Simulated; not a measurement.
**Input and output of a self-consistent single point for HfBRh3 (Pm-3m, 5 atoms in the cell) (unnamed code)**

Method: PBEsol, PAW files made with PBE (plane waves; the unnamed code).

The input file:

Unnamed-code input:
```yaml
# HfBRh3
crystal:
  lattice:
    - [4.095260, 0.000000, 0.000000]
    - [0.000000, 4.095260, 0.000000]
    - [0.000000, 0.000000, 4.095260]
  atoms:
    - { symbol: Hf, position_ang: [0.000000, 0.000000, 0.000000] }
    - { symbol: B, position_ang: [2.047630, 2.047630, 2.047630] }
    - { symbol: Rh, position_ang: [0.000000, 2.047630, 2.047630] }
    - { symbol: Rh, position_ang: [2.047630, 0.000000, 2.047630] }
    - { symbol: Rh, position_ang: [2.047630, 2.047630, 0.000000] }
basis:
  ecutwfc: 420.0
kpoints:
  mp_grid:
    grid: [6, 6, 6]
hamiltonian:
  xc: pbesol
  pseudopotentials:
    paw: { folder: ./paw }
    kind: paw
scf:
  occupations:
    method: gaussian
    width: 0.05
output:
  forces: true
  eigenvalues: true
  stress: true
```

The program printed (abridged):

```
WARN dft: RAYON_NUM_THREADS=1 ignored (pool sized by the plan → 1); use --threads N
Pseudopotentials: kind: paw
Pseudopotential: Hf, paw, valence charge 26
Pseudopotential: B, paw, valence charge 3
Pseudopotential: Rh, paw, valence charge 17
Crystal: 5 atoms, lattice volume = 68.682 Å³
Basis set: ecut = 420 eV, 1357 PW (Γ), exchange–correlation on 60×60×60 points (8 copies of the dense FFT grid, shifted against one another)
Bands: 48, of which v1, the nominal top of the filled ones, is band 40 counted from 1 (39 counted from 0)
Symmetry: 48 space group operations
Space group: Pm-3m (ITA 221), of the structure as read, at distance tolerance 4.1e-5 Å
k-points: 20 of 216
PAW frozen core: Hf, regenerated for the run's functional, and the local potential with it
PAW frozen core: B, regenerated for the run's functional, and the local potential with it
PAW frozen core: Rh, regenerated for the run's functional, and the local potential with it
Initial density: superposition of atomic densities (chi_scale 0.1, normalization cell, long waves kept (reshape's long-wave potential 0.00 eV rms))
Initial wavefunctions: pseudopotential atomic-orbital guess
Eigensolver: davidson
Functional: x = pbesol(κ = 0.804, μ = 0.12345679012345678), c = pbesol(β = 0.046)
SCF iter   1: F=—  HF=-34786.689991 eV  |F-HF|=—  |Δ(HF+E_count)|=         —  Δρ=3.34e-1  dr2=1.42e2  ethr=3.10e-3  ⟨swp⟩=5.5  Hψ=2953  notcnv=0
all-band conjugate gradients solve this SCF's bands
preconditioner: auto → Kerker (q_TF=auto, 2.799 Å⁻¹)
SCF iter   2: F=—  HF=-34774.684314 eV  |F-HF|=—  |Δ(HF+E_count)|=    1.20e1  Δρ=1.36e-1  dr2=2.36e1  ethr=3.10e-3  ⟨swp⟩=2.9  Hψ=2033  notcnv=0  defer=24
SCF iter   3: F=—  HF=-34772.222399 eV  |F-HF|=—  |Δ(HF+E_count)|=    2.46e0  Δρ=3.63e-2  dr2=1.98e0  ethr=3.10e-3  ⟨swp⟩=2.1  Hψ=1718  notcnv=0  defer=25
SCF iter   4: F=—  HF=-34771.872694 eV  |F-HF|=—  |Δ(HF+E_count)|=   3.50e-1  Δρ=2.21e-2  dr2=6.50e-1  ethr=2.47e-3  ⟨swp⟩=2.0  Hψ=1609  notcnv=0  defer=29
SCF iter   5: F=—  HF=-34771.746059 eV  |F-HF|=—  |Δ(HF+E_count)|=   1.27e-1  Δρ=5.64e-3  dr2=2.55e-2  ethr=8.13e-4  ⟨swp⟩=2.8  Hψ=1629  notcnv=0  defer=29
SCF iter   6: F=—  HF=-34771.745023 eV  |F-HF|=—  |Δ(HF+E_count)|=   1.04e-3  Δρ=3.18e-3  dr2=1.56e-2  ethr=3.18e-5  ⟨swp⟩=1.1  Hψ=952  notcnv=0  defer=29
SCF iter   7: F=—  HF=-34771.741101 eV  |F-HF|=—  |Δ(HF+E_count)|=   3.92e-3  Δρ=9.52e-4  dr2=1.66e-3  ethr=1.95e-5  ⟨swp⟩=2.0  Hψ=1242  notcnv=0  defer=29
SCF iter   8: F=—  HF=-34771.740915 eV  |F-HF|=—  |Δ(HF+E_count)|=   1.86e-4  Δρ=5.77e-4  dr2=6.03e-4  ethr=2.07e-6  ⟨swp⟩=1.1  Hψ=935  notcnv=0  defer=29
SCF iter   9: F=—  HF=-34771.740777 eV  |F-HF|=—  |Δ(HF+E_count)|=   1.38e-4  Δρ=1.48e-4  dr2=3.57e-5  ethr=7.54e-7  ⟨swp⟩=2.0  Hψ=1120  notcnv=0  defer=29
SCF iter  10: F=—  HF=-34771.740775 eV  |F-HF|=—  |Δ(HF+E_count)|=   2.57e-6  Δρ=1.24e-5  dr2=4.52e-8  ethr=1.25e-10  ⟨swp⟩=9.8  Hψ=5054  notcnv=0
SCF iter  11: F=-34771.740775 eV  HF=-34771.740775 eV  |F-HF|=1.06e-8  |Δ(HF+E_count)|=   7.40e-9  Δρ=3.22e-6  dr2=9.99e-9  ethr=5.65e-11  ⟨swp⟩=2.3  Hψ=3374  notcnv=0
the last iteration of the SCF fills more bands at one k-point than at another …
SCF 1 converged in 11 iterations: F = -34771.740775 eV  dr2 = 9.99e-9
SCF converged after 11 iterations
Free energy (F): -34771.740775 eV
Harris-Foulkes:  -34771.740775 eV  (|F-HF|=1.06e-8)
Internal energy: -34771.740109 eV  (E = F + TS)
E sigma→0 (E₀):  -34771.740442 eV
Entropy (-TS):   -0.000666 eV (-0.133 meV/atom)
Fermi energy:    20.531582 eV
--- Per-component energies (eV) ---
  E_band       = -285.091622
  E_kinetic    = 2071.415680
  E_local      = -10942.034690  (includes V_loc(G=0)·N_el)
  E_nonlocal   = 977.809039
  E_hartree    = 4797.659702
  E_xc         = -900.561203
  E_vxc        = -1053.038761  (∫ρ·V_xc dr)
  E_paw        = -18273.058006  (= ΣΔE_a)
  E_vpaw       = -934.557834  (= ΣTr[D̂ρ^β])
  E_aug_tail   = 0.000027  (compensation charges beyond the density's cutoff)
  E_ewald      = -12505.065027
  E_core_change = 2.094369  (= ΣΔE_core)
  E_smearing   = -0.000666  (= −TS)
  E_closure    = -0.000000  (closes the sum)
  Σ components = -34771.740775   (vs F -34771.740775, Δ=0.00e0)
--- Forces (eV/Å), atoms counted from 1 ---
  atom   1  Hf    -0.00000000     0.00000000    -0.00000000
   [... zero for the other atoms too ...]
  max |Σ_I F_I| component: 2.05e-28 eV/Å
--- Stress (GPa, compression-positive) ---
       -2.912752       0.000000       0.000000
        0.000000      -2.912752       0.000000
        0.000000       0.000000      -2.912752
  P = ⅓ Tr σ = -2.9128 GPa (-29.128 kbar)
  The stress holds the Pulay correction. Without it, at fixed plane waves, as pw.x and ABINIT print it: P = -3.0256 GPa
--- Band table (eV; the first three rows and the last of 20) ---
  k-point 0: bands = ["-58.0880", "-58.0417", "-58.0417", "-42.2798", "-26.3473", "-26.3473", "-26.3473", "-25.8488", "-25.8488", "-25.8488", "-25.8434", "-25.8434", "-25.8434", "-10.8426", "-10.8426", "-10.8426", "7.7866", "7.7866", "7.7866", [...]
  k-point 1: bands = ["-58.0852", "-58.0445", "-58.0417", "-42.2798", "-26.3431", "-26.3431", "-26.3390", "-25.8570", "-25.8513", "-25.8513", "-25.8450", "-25.8450", "-25.8441", "-10.8531", "-10.8442", "-10.8442", "7.7853", "7.7863", "7.7863", [...]
  k-point 2: bands = ["-58.0782", "-58.0516", "-58.0417", "-42.2798", "-26.3346", "-26.3346", "-26.3217", "-25.8745", "-25.8593", "-25.8593", "-25.8455", "-25.8455", "-25.8455", "-10.8741", "-10.8475", "-10.8475", "7.7828", "7.7848", "7.7856", [...]
  k-point 19: bands = ["-58.0571", "-58.0571", "-58.0571", "-42.2789", "-26.5438", "-26.1940", "-26.1940", "-25.9711", "-25.9711", "-25.9711", "-25.7606", "-25.7606", "-25.7606", "-10.8617", "-10.8617", "-10.8617", "7.7881", "7.7881", "7.7881", [...]
```

The run converged in 11 iterations.

The starting cell comes from a database of computed structures (which also holds hypothetical and non-ambient phases and stackings), without a prior relaxation at this level. Spin-orbit coupling is off. Spin polarisation is off. The unnamed code's pressure includes its estimate of the finite-basis (Pulay) stress.
